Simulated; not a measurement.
A self-consistent single point of ZnO (P6_3mc, 4 atoms in the cell) with the unnamed code.

Computed with PBE0, default PAW files made with PBE (plane waves; the unnamed code).

```xyz
4
Lattice="3.2374 0.0000 0.0000 -1.6187 2.8036 0.0000 0.0000 0.0000 5.2221" Properties=species:S:1:pos:R:3 pbc="T T T"
Zn     1.6187     0.9345     2.6141
Zn     0.0000     1.8691     0.0031
O      1.6187     0.9345     4.5940
O      0.0000     1.8691     1.9829
```

Reference input (self-consistent single point, DFT, PBE0, plane waves, default PAW files made with PBE): basis.ecutwfc = 30.9 Ry; kpoints.mp_grid.grid = 7 7 3; hamiltonian.xc = pbe0; hamiltonian.pseudopotentials = {kind: paw} (the program's default PAW files); scf.occupations.method = fixed. This run's input differs from it in these lines:

Unnamed-code input:
```diff
@@ -14,3 +14,3 @@
 kpoints:
-  mp_grid: { grid: [7, 7, 3] }
+  mp_grid: { grid: [5, 5, 3] }
 hamiltonian:
```

Log, with long lists cut:

```
   [... inner SCF lines left out ...]
SCF 1 stopped early in 3 iterations: F = -7773.664179 eV  dr2 = 1.31e-5
Functional: x = 0.75 pbe(κ = 0.804, μ = 0.2195149727645171) + 0.25 exact, c = pbe(β = 0.06672455060314922)
Exchange kernel: α = 0.2500, full range, Wigner–Seitz truncation, v(0) = 8022.0329 eV·Å³, q-mesh 5×5×3, nearest image of the exchange supercell L = 15.67 Å, …
SCF 2 stopped early in 7 iterations: F = -7773.730565 eV  dr2 = 5.13e-6
hybrid outer 1: dexx = +3.196e-2 eV, tail = 1.02e-4 eV
Exchange kernel: α = 0.2500, full range, Wigner–Seitz truncation, v(0) = 8022.0329 eV·Å³, q-mesh 5×5×3, nearest image of the exchange supercell L = 15.67 Å, …
SCF 3 converged in 6 iterations: F = -7773.729432 eV  dr2 = 1.39e-10
hybrid outer 2: dexx = +1.636e-6 eV, tail = 3.51e-8 eV, Δε = 4.96e-3 eV (about 1.24e-4 eV left of the loop's levels), ΔF = 5.95e-4 eV/Å (tail 2.10e-4)
hybrid SCF converged: 2 outer / 13 inner (+3 warm-up), last move |dexx| = 1.64e-6 eV, tail = 3.51e-8 eV
Stability not checked (fock_operator)
Free energy (F): -7773.729432 eV
Frozen-core exchange: fock
Internal energy: -7773.729432 eV  (E = F + TS)
E sigma→0 (E₀):  -7773.729432 eV
Fermi energy:    5.607141 eV
--- Forces (eV/Å), atoms counted from 1 ---
  atom   1  Zn     0.00000000     0.00000000    -0.01337060
  atom   2  Zn     0.00000000    -0.00000000    -0.01337060
  atom   3  O     -0.00000000    -0.00000000     0.01335676
  atom   4  O      0.00000000     0.00000000     0.01335676
--- Stress (GPa, compression-positive) ---
        1.028117      -0.000000       0.000000
       -0.000000       1.028117      -0.000000
        0.000000      -0.000000       0.712641
  P = ⅓ Tr σ = 0.9230 GPa (9.230 kbar)
  The stress holds the Pulay correction. Without it, at fixed plane waves, as pw.x and ABINIT print it: P = 0.3161 GPa
```

The run converged, with 16 iterations in all over 3 SCF loops. Against the reference run the free energy is nearly the same (within 1 meV/atom), the pressure hardly changes (0.93 to 0.92 GPa), the largest force moves little (0.014 to 0.013 eV/Å) and the gap on the mesh goes from 3.207 to 3.224 eV.

The starting cell comes from a database of computed structures (which also holds hypothetical and non-ambient phases and stackings), without a prior relaxation at this level. The unnamed code's pressure includes its estimate of the finite-basis (Pulay) stress. Without the estimate this run gives 0.32 GPa.
